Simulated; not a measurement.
Surface: Ru(0001), 3x3 cell, 3 layers, lowest layer fixed; cell 8.1 x 8.1 Å at 60°; about 4 Å thick over the host's atoms, 9 atoms held. Level of theory: PBE-D3(BJ) (plane waves to 420 eV, PAW). Sampling: 4x4x1 k points. The slab states were run without spin polarisation. No spin-orbit coupling. A thicker slab, a larger cell or a denser mesh can move such energies by a tenth of an eV or more. Electronic energies at 0 K: ends relaxed, saddle points by climbing-image NEB or a search from the band's top, no zero-point energy. The saddle order is not shown. The ends were relaxed from one prepared geometry each.

Consider this step: Br adatom hops from its lowest site to the site near above Ru of a lower layer.

Relaxed start, atoms near the reaction:

| atom | x (Å) | y (Å) | z (Å) |
|---|---|---|---|
| Ru(0) | 8.077 | 0.013 | 5.133 |
| Ru(1) | 6.749 | 8.580 | 3.076 |
| Ru(3) | 5.395 | 9.350 | 5.136 |
| Ru(4) | 4.043 | 3.893 | 3.076 |
| Ru(7) | 5.397 | 6.236 | 3.067 |
| Ru(9) | 6.749 | 7.028 | 5.148 |
| Ru(10) | 5.399 | 1.560 | 3.071 |
| Ru(11) | 6.750 | 7.014 | 1.000 |
| Ru(12) | 8.104 | 9.349 | 5.137 |
| Ru(13) | 6.750 | 3.894 | 3.067 |
| Ru(15) | 5.387 | 4.669 | 5.147 |
| Ru(16) | 8.102 | 6.236 | 3.067 |
| Ru(18) | 5.422 | 0.013 | 5.133 |
| Ru(19) | 8.100 | 1.559 | 3.071 |
| Ru(21) | 6.749 | 2.312 | 5.133 |
| Ru(22) | 9.455 | 3.893 | 3.076 |
| Ru(23) | 6.750 | 2.338 | 1.000 |
| Ru(24) | 8.111 | 4.669 | 5.148 |
| Ru(25) | 6.750 | -0.780 | 3.071 |
| Br(a0) | 6.747 | 5.454 | 7.223 |

Question: What does the calculation give for this step?

Answer: Barrier 0.18 eV forward and 0.13 eV back, reaction energy +0.04 eV.

Question: How long are the bonds that change, at the top of the path?

Answer: 
| pair | start (Å) | top (Å) | end (Å) |
|---|---|---|---|
| Ru(9)-Br(a0) | 2.60 | 3.25 | 3.78 |
| Ru(21)-Br(a0) | 3.77 | 3.16 | 2.60 |
